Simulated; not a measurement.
Start of a relaxation of MoSe2 on SnS2 (SnS2 octahedral (1T); MoSe2 trigonal-prismatic (1H); layers strained to one cell):

```xyz
48
Lattice="9.6948 0.0000 0.0000 -4.8474 8.3959 0.0000 0.0000 0.0000 27.5000" Properties=species:S:1:pos:R:3 pbc="T T T"
S      0.0000     5.5973     9.0000
S     -2.7699     7.9961     9.0000
S      2.7699     3.1984     9.0000
S      3.4624     6.7967     9.0000
S      5.5399     0.7996     9.0000
S      6.2324     4.3979     9.0000
S     -0.6925     1.9990     9.0000
Sn    -2.0775     5.9971    10.4800
Sn     0.0000     0.0000    10.4800
Sn     0.6925     3.5983    10.4800
Sn     1.3850     7.1965    10.4800
Sn     3.4624     1.1994    10.4800
Sn     4.1549     4.7977    10.4800
Sn     6.9249     2.3988    10.4800
S     -0.6925     7.5963    11.9600
S      1.3850     1.5992    11.9600
S      2.0775     5.1975    11.9600
S      7.6173     0.3998    11.9600
S      4.8474     2.7986    11.9600
S      5.5399     6.3969    11.9600
S     -1.3850     3.9981    11.9600
Se     1.6158     0.9329    15.1600
Se     0.0000     3.7315    15.1600
Se    -1.6158     6.5302    15.1600
Se     4.8474     0.9329    15.1600
Se     3.2316     3.7315    15.1600
Se     1.6158     6.5302    15.1600
Se     8.0790     0.9329    15.1600
Se     6.4632     3.7315    15.1600
Se     4.8474     6.5302    15.1600
Mo     0.0000     1.8658    16.8300
Mo    -1.6158     4.6644    16.8300
Mo    -3.2316     7.4630    16.8300
Mo     3.2316     1.8658    16.8300
Mo     1.6158     4.6644    16.8300
Mo     0.0000     7.4630    16.8300
Mo     6.4632     1.8658    16.8300
Mo     4.8474     4.6644    16.8300
Mo     3.2316     7.4630    16.8300
Se     1.6158     0.9329    18.5000
Se     0.0000     3.7315    18.5000
Se    -1.6158     6.5302    18.5000
Se     4.8474     0.9329    18.5000
Se     3.2316     3.7315    18.5000
Se     1.6158     6.5302    18.5000
Se     8.0790     0.9329    18.5000
Se     6.4632     3.7315    18.5000
Se     4.8474     6.5302    18.5000
```

All values below come from PBE+D3(BJ) (plane waves to 420 eV, PAW). Scalar-relativistic, without spin–orbit coupling; the runs are not spin-polarised. Its k-point mesh 4×4×1, Fermi–Dirac width 0.01 eV. A dipole correction is on.

Held fixed: the whole cell; free forces relaxed under 0.02 eV/Å.

Problem. What does it relax into, and how much energy is released?

Solution. The energy falls by 0.103 eV, and the end has space group P3, which the start had and the run cannot lower; the largest move of an atom within the cell is 0.067 Å (Se48).

```xyz
48
Lattice="9.6948 0.0000 0.0000 -4.8474 8.3959 0.0000 0.0000 0.0000 27.5000" Properties=species:S:1:pos:R:3 pbc="T T T"
S      0.0000     5.5973     8.9453
S     -2.7616     8.0031     8.9465
S      2.7754     3.1967     8.9520
S      3.4643     6.7860     8.9465
S      5.5386     0.8052     8.9520
S      6.2282     4.3940     8.9520
S     -0.7027     2.0028     8.9465
Sn    -2.0759     5.9972    10.4280
Sn     0.0000     0.0000    10.4170
Sn     0.6916     3.5995    10.4280
Sn     1.3843     7.1951    10.4280
Sn     3.4661     1.2009    10.4402
Sn     4.1544     4.7938    10.4402
Sn     6.9218     2.4013    10.4402
S     -0.6874     7.5982    11.9206
S      1.3723     1.6112    11.9055
S      2.0766     5.1922    11.9206
S      7.6133     0.3829    11.9055
S      4.8474     2.7986    11.9362
S      5.5566     6.4019    11.9055
S     -1.3891     4.0015    11.9206
Se     1.6183     0.9182    15.1891
Se     0.0116     3.7271    15.1704
Se    -1.6254     6.5224    15.1704
Se     4.8489     0.9322    15.1650
Se     3.2302     3.7305    15.1650
Se     1.6139     6.5424    15.1704
Se     8.0905     0.9424    15.1891
Se     6.4630     3.7332    15.1650
Se     4.8334     6.5353    15.1891
Mo     0.0085     1.8677    16.8764
Mo    -1.6135     4.6598    16.8602
Mo    -3.2342     7.4548    16.8764
Mo     3.2348     1.8641    16.8631
Mo     1.6186     4.6687    16.8602
Mo    -0.0051     7.4633    16.8602
Mo     6.4630     1.8694    16.8631
Mo     4.8444     4.6625    16.8631
Mo     3.2257     7.4694    16.8764
Se     1.6235     0.9296    18.5661
Se     0.0056     3.7375    18.5590
Se    -1.6134     6.5224    18.5590
Se     4.8483     0.9320    18.5551
Se     3.2304     3.7312    18.5551
Se     1.6078     6.5320    18.5590
Se     8.0780     0.9411    18.5661
Se     6.4635     3.7327    18.5551
Se     4.8407     6.5252    18.5661
```
